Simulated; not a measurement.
**Worked example: self-consistent single point of FePO4F (P-1, 14 atoms in the cell) in the unnamed code**

Method: PBEsol, default PAW files made with PBE (plane waves; the unnamed code).

Input as run:

Unnamed-code input:
```yaml
crystal:
  lattice:
    - [5.359300, 0.000000, 0.000000]
    - [-0.577383, 5.332412, 0.000000]
    - [-2.521641, -2.507258, 6.522359]
  atoms:
    - { symbol: Fe, position_ang: [0.000000, 0.000000, 0.000000], spin: 4.0 }
    - { symbol: Fe, position_ang: [1.130138, 1.412577, 3.261179], spin: 4.0 }
    - { symbol: P, position_ang: [3.839603, 2.436979, 1.553039] }
    - { symbol: P, position_ang: [-1.579327, 0.388175, 4.969320] }
    - { symbol: O, position_ang: [-1.652386, 1.684234, 5.804769] }
    - { symbol: O, position_ang: [3.912662, 1.140920, 0.717590] }
    - { symbol: O, position_ang: [-1.610763, -0.850152, 5.882581] }
    - { symbol: O, position_ang: [3.871039, 3.675306, 0.639778] }
    - { symbol: O, position_ang: [2.630291, 0.314387, 3.942505] }
    - { symbol: O, position_ang: [-0.370015, 2.510767, 2.579854] }
    - { symbol: O, position_ang: [-0.212223, 0.324630, 4.258905] }
    - { symbol: O, position_ang: [2.472499, 2.500524, 2.263454] }
    - { symbol: F, position_ang: [1.307582, 2.640854, 4.799804] }
    - { symbol: F, position_ang: [0.952694, 0.184300, 1.722555] }
basis:
  ecutwfc: 30.9 Ry
kpoints:
  mp_grid: { grid: [4, 4, 3] }
hamiltonian:
  xc: pbesol
  pseudopotentials: { kind: paw }
magnetization:
  spin_polarized: true
scf:
  occupations: { method: gaussian, width: 0.0147 Ry }
output:
  forces: true
  eigenvalues: true
  stress: true
```

Output, abridged:

```
WARN dft: RAYON_NUM_THREADS=1 ignored (pool sized by the plan → 1); use --threads N
Pseudopotentials: kind: paw
Pseudopotential: Fe, paw, valence charge 16
Pseudopotential: P, paw, valence charge 5
Pseudopotential: O, paw, valence charge 6
Pseudopotential: F, paw, valence charge 7
Crystal: 14 atoms, lattice volume = 186.396 Å³
Basis set: ecut = 420.4159175005146 eV, 3629 PW (Γ), exchange–correlation on 72×72×100 points (8 copies of the dense FFT grid, shifted against one another)
Bands: 70, of which v1, the nominal top of the filled ones, is band 52 counted from 1 (51 counted from 0)
Symmetry: 2 space group operations
Space group: P-1 (ITA 2), of the structure as read, at distance tolerance 5.7e-5 Å
Magnetic group: BNS 2.4 (UNI 4), of the structure as read, at distance tolerance 5.7e-5 Å
k-points: 26 of 48
PAW frozen core: Fe, regenerated for the run's functional, and the local potential with it
PAW frozen core: P, regenerated for the run's functional, and the local potential with it
PAW frozen core: O, regenerated for the run's functional, and the local potential with it
PAW frozen core: F, regenerated for the run's functional, and the local potential with it
Initial density: superposition of atomic densities (chi_scale 0.1, normalization cell, long waves kept (reshape's long-wave potential 0.15 eV rms))
Starting moments: Σ|m| = 8 μB on 2 of 14 sites
Initial wavefunctions: pseudopotential atomic-orbital guess
Eigensolver: davidson
Functional: x = pbesol(κ = 0.804, μ = 0.12345679012345678), c = pbesol(β = 0.046)
SCF iter   1: F=—  HF=-16480.734793 eV  |F-HF|=—  |Δ(HF+E_count)|=         —  Δρ=1.73e-1 (↑1.48e-1 ↓1.73e-1)  dr2=1.91e2  dr2_m=4.23e0  M=4.629 μB ∫|m|=5.320 μB  β_m=0.30  ethr=3.10e-3  ⟨swp⟩=6.6  Hψ=16915  notcnv=0  defer=144
Mixer restart at iter 1: flushing history
all-band conjugate gradients solve this SCF's bands
preconditioner: auto → Kerker (q_TF=auto, 2.475 Å⁻¹)
spin=Collinear: Kerker preconditioning applied to the charge; magnetization (m = ρ↑ − ρ↓) channel mixes plain (no charge-response kernel on spin).
SCF iter   2: F=—  HF=-16465.069614 eV  |F-HF|=—  |Δ(HF+E_count)|=    1.57e1  Δρ=5.67e-2 (↑5.04e-2 ↓5.67e-2)  dr2=9.56e0  dr2_m=8.79e-1  M=8.000 μB ∫|m|=8.191 μB  β_m=0.28  ethr=3.10e-3  ⟨swp⟩=4.0  Hψ=9696  notcnv=0  defer=425
   [... lines left out ...]
SCF iter  32: F=—  HF=-16463.725421 eV  |F-HF|=—  |Δ(HF+E_count)|=   5.40e-8  Δρ=3.76e-6 (↑2.71e-6 ↓3.76e-6)  dr2=1.10e-7  dr2_m=2.58e-9  M=0.077 μB ∫|m|=8.112 μB  β_m=0.96  ethr=1.94e-10  ⟨swp⟩=2.0  Hψ=5384  notcnv=0  defer=528
SCF iter  33: F=—  HF=-16463.725421 eV  |F-HF|=—  |Δ(HF+E_count)|=   7.85e-9  Δρ=1.35e-6 (↑1.35e-6 ↓1.02e-6)  dr2=1.72e-8  dr2_m=1.36e-10  M=0.077 μB ∫|m|=8.112 μB  β_m=0.96  ethr=1.05e-10  ⟨swp⟩=2.4  Hψ=5634  notcnv=0  defer=528
SCF iter  34: F=—  HF=-16463.725421 eV  |F-HF|=—  |Δ(HF+E_count)|=   1.25e-8  Δρ=4.40e-6 (↑4.33e-6 ↓4.40e-6)  dr2=1.25e-7  dr2_m=2.23e-9  M=0.077 μB ∫|m|=8.112 μB  β_m=0.72  ethr=1.66e-11  ⟨swp⟩=2.4  Hψ=6461  notcnv=0  defer=528
SCF iter  35: F=-16463.725421 eV  HF=-16463.725421 eV  |F-HF|=7.55e-9  |Δ(HF+E_count)|=   9.81e-9  Δρ=1.35e-6 (↑1.06e-6 ↓1.35e-6)  dr2=9.57e-9  dr2_m=4.18e-10  M=0.077 μB ∫|m|=8.112 μB  ethr=1.66e-11  ⟨swp⟩=14.7  Hψ=21900  notcnv=0
SCF 1 converged in 35 iterations: F = -16463.725421 eV  dr2 = 9.57e-9
WARN: the starting moments were not kept: 1 of 2 ended reversed and 1 kept their direction, counting a site from 0.1 μB …
this state was not tested for a lower state beside it, because too few of the mixer's solves of this state at the end of the SCF gave a reading for the test …
SCF converged after 35 iterations
Magnetization: 0.0768 μB (52.0384 up, 51.9616 down)
Absolute magnetization: 8.1331 μB (∫|ρ↑−ρ↓|, with the PAW one-centre terms)
Spin contamination: 4.1340 ħ² per cell (⟨S²⟩ above its minimum at these occupations)
Per-site moments (μB) at R_I (Å): [(3.2913644179411885, 0.8155395275516643), (-3.2802578838601457, 0.8154068240761071), (-0.0001261948561963947, 0.6348330285735074), (-0.00012619485619628303, 0.6348330285735075), (0.034616868763887934, [...]
Free energy (F): -16463.725421 eV
Harris-Foulkes:  -16463.725421 eV  (|F-HF|=7.55e-9)
Internal energy: -16463.637389 eV  (E = F + TS)
E sigma→0 (E₀):  -16463.681405 eV
Entropy (-TS):   -0.088032 eV (-6.288 meV/atom)
Fermi energy:    2.719732 eV
--- Per-component energies (eV) ---
  E_band       = -1326.658615
  E_kinetic    = 2630.324876
  E_local      = -12747.347753  (includes V_loc(G=0)·N_el)
  E_nonlocal   = 1041.305550
  E_hartree    = 5061.408241
  E_xc         = -1084.714592
  E_vxc        = -1359.058935  (∫ρ·V_xc dr)
  E_paw        = -5378.594076  (= ΣΔE_a)
  E_vpaw       = -1014.719839  (= ΣTr[D̂ρ^β])
   [... lines left out ...]
  max |Σ_I F_I| component: 0.00e0 eV/Å
--- Stress (GPa, compression-positive) ---
       -9.528144       0.853621       1.821857
        0.853619      -8.590754       1.315828
        1.821849       1.315828      -5.830240
  P = ⅓ Tr σ = -7.9830 GPa (-79.830 kbar)
  The stress holds the Pulay correction. Without it, at fixed plane waves, as pw.x and ABINIT print it: P = -8.6742 GPa
--- Band table (eV; the first three rows and the last of 52) ---
  k-point 0 ↑: bands = ["-87.3188", "-83.1869", "-53.4814", "-53.4016", "-53.3297", "-49.5087", "-49.4697", "-49.1242", "-19.0251", "-18.8307", "-17.7136", "-17.4903", "-15.2614", "-15.1880", "-15.0882", "-15.0490", "-14.9331", "-14.9315", [...]
  k-point 1 ↑: bands = ["-87.3188", "-83.1869", "-53.4814", "-53.4016", "-53.3297", "-49.5087", "-49.4697", "-49.1242", "-18.9761", "-18.8786", "-17.6691", "-17.5539", "-15.1874", "-15.1760", "-15.0940", "-15.0530", "-14.9949", "-14.9259", [...]
  k-point 2 ↑: bands = ["-87.3188", "-83.1869", "-53.4814", "-53.4016", "-53.3297", "-49.5087", "-49.4698", "-49.1242", "-18.9923", "-18.8559", "-17.6985", "-17.4919", "-15.3261", "-15.1670", "-15.0983", "-15.0449", "-14.9368", "-14.9326", [...]
  k-point 25 ↓: bands = ["-87.3356", "-83.1570", "-53.4733", "-53.4116", "-53.3746", "-49.5566", "-49.3670", "-49.0938", "-18.9595", "-18.8745", "-17.5845", "-17.5284", "-15.3342", "-15.2406", "-15.0988", "-15.0663", "-14.9584", "-14.9119", [...]
```

The run converged in 35 iterations.

The starting cell comes from a database of computed structures (which also holds hypothetical and non-ambient phases and stackings), without a prior relaxation at this level. The magnetic order is the one reached from the typed start; others were not searched systematically. The program warned that a starting moment was not kept. With a pressure of about -8 GPa the cell is away from its equilibrium volume at this level. Forces in this geometry exceed 1 eV/Å. The unnamed code's pressure includes its estimate of the finite-basis (Pulay) stress. Without the estimate this run gives -8.67 GPa.

Cost on one core of a shared machine: roughly 3 min.
